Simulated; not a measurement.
# NbN with two functionals, uniaxial strain ε_xx = −2.21 %

Base system: NbN in the rock salt structure (space group Fm-3m, No. 225; a = 4.422 Å; relaxed with 0.1 eV smearing). Axes: x, y, z lie along the cube axes.

(Cell as relaxed with PBE.)

Levels (PAW, earlier PAW set): PBE (420 eV, no spin-orbit coupling); r2SCAN (500 eV, without spin-orbit coupling).

Each level relaxes its own structure.

| base | PBE | r2SCAN |
|---|---|---|
| volume per atom | 10.81 Å³ | 10.74 Å³ |
| lattice parameter a | 8.356 bohr | 8.338 bohr |
| band gap | zero | zero |

It is then changed as follows: uniaxial strain ε_xx = −2.21 %, all other strain components held at zero; the atoms relax in the strained cell.

| quantity | PBE | r2SCAN |
|---|---|---|
| pressure (mean of the normal stresses, compression positive) | 7.6 GPa | (withheld) |
| shortest interatomic distance | 4.086 bohr | (withheld) |
| energy relative to the base (free energy F) | +12 meV/atom | (withheld) |
| band gap | zero | (withheld) |

Q: Given the PBE results, estimate those of r2SCAN.

A: 
- pressure (mean of the normal stresses, compression positive), r2SCAN: 8.0 GPa
- shortest interatomic distance, r2SCAN: 4.077 bohr
- energy relative to the base (free energy F), r2SCAN: +12 meV/atom
- band gap, r2SCAN: zero

PBE's pressure lies 0.4 GPa below r2SCAN's; PBE's shortest interatomic distance lies 0.009 bohr above r2SCAN's (0.2 %); the two agree on the energy relative to the base and band gap. Neither level is exact; r2SCAN is the comparison here, not a measurement.

No phonon test of stability was made. All final runs are without spin polarisation.
